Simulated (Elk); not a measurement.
**Short convergence ladders for Tc (P-3m1, 2 atoms in the cell)**

```yaml
crystal:
  lattice:
    - [1.36315, -2.36104, 0.00000]
    - [1.36315, 2.36104, 0.00000]
    - [0.00000, 0.00000, 4.36805]
  atoms:
    - { symbol: Tc, position: [0.33333, 0.66667, 0.26145] }
    - { symbol: Tc, position: [0.66667, 0.33333, 0.75000] }
```

Base method: Elk with PBEsol, all-electron FP-LAPW, Elk's shipped species files, default APW+lo basis.

Base settings: xctype = 22; swidth = 0.00367493 Ha; ngridk = 5 5 3; rmtscf = 0.9; maxscl = 100.

**The density cutoff**

The second cell is the first with its lattice scaled by 0.98.

The mesh stays at the base's, so the ladder's end is converged at best in this setting alone.

Only quantities that move along the ladder and can be compared are tabulated.

```tsv
gmaxvr	free energy less the last step's (meV/atom)	energy of the compressed cell less the first (meV/atom)
6.7 1/bohr	-3.88	53.67
7.3 1/bohr	-3.52	53.71
8.5 1/bohr	-1.71	53.61
9.5 1/bohr	-0.79	53.93
10.4 1/bohr	-0.82	53.92
12 1/bohr	0.00	54.15
```

Coarsest gmaxvr that holds the free energy within 2 meV/atom of the last step, with all finer ones: 8.5 1/bohr; the step before is off by 3.5 meV/atom.

Coarsest gmaxvr that holds the energy of the compressed cell less the first within 0.2 meV/atom: not settled: the last two steps still differ by 0.24 meV/atom, over half the tolerance, so the ladder does not show it.

The energy difference between the two cells stays within 1 meV/atom of the last step's from 6.7 1/bohr on, the total only from 9.5 1/bohr on: much of the error is common to both cells and cancels.

Two neighbours can agree and both be off: 6.7 1/bohr and 7.3 1/bohr differ by 0.35 meV/atom in the free energy, yet lie about 3.5 meV/atom from the last step.

**The setting lmaxapw**

The mesh stays at the base's, so the ladder's end is converged at best in this setting alone.

Only quantities that move along the ladder and can be compared are tabulated.

| lmaxapw | free energy less the last step's (meV/atom) |
|---|---|
| 6 | -77.67 |
| 7 | -26.57 |
| 9 | -1.05 |
| 10 | -0.11 |
| 12 | 0.00 |
| 14 | 0.00 |

Coarsest lmaxapw that holds the free energy within 0.5 meV/atom of the last step, with all finer ones: 10; the step before is off by 1.0 meV/atom.

On the base run: the starting cell has typed, rounded lattice constants, without a prior relaxation at this level. Its lattice was rescaled by up to half a per cent. One atom was moved a little off its site on purpose. Spin polarisation is off. Values depend on the basis (sphere radii, cutoffs, local orbitals), which need not be converged. Without a gap this mesh is coarse (it stands for a supercell whose shortest vector is 13 Å).

Left out of this page: 3 runs of the series failed or unconverged.
